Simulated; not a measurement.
## Os: response to strain

The parent structure is Os in the hcp (Mg type) structure (space group P6_3/mmc, No. 194; a = 2.7290 Å, c = 4.3091 Å; relaxed with 0.1 eV smearing). Axes: x lies along a and z along c of the hexagonal cell.

Strains are applied to the cell and any free atomic positions relax; under biaxial strain the out-of-plane vector relaxes too.

All numbers come from an electronic-structure code, PBEsol, PAW, cutoff 420 eV, no spin-orbit coupling.

| biaxial strain, plane normal [001], relaxed out of plane (%) | out-of-plane strain (%) |
|---|---|
| -3 | 1.63 |
| -2.5 | 1.36 |
| -2 | 1.09 |
| -1.5 | 0.82 |
| -1 | ? |
| -0.5 | 0.27 |
| 0 | 0.00 |

### Question
Fit ε⊥ = −νε + γε² (strains in %) to the rows shown and predict the withheld row.

### Answer
Least squares on the printed values gives ν = 0.55 (the biaxial Poisson response) and γ = -0.001 (largest residual 0.00 %); this predicts 0.55 %, and the run gives 0.54 %, in agreement.

Stability against distortions was not tested. All final runs are without spin polarisation.
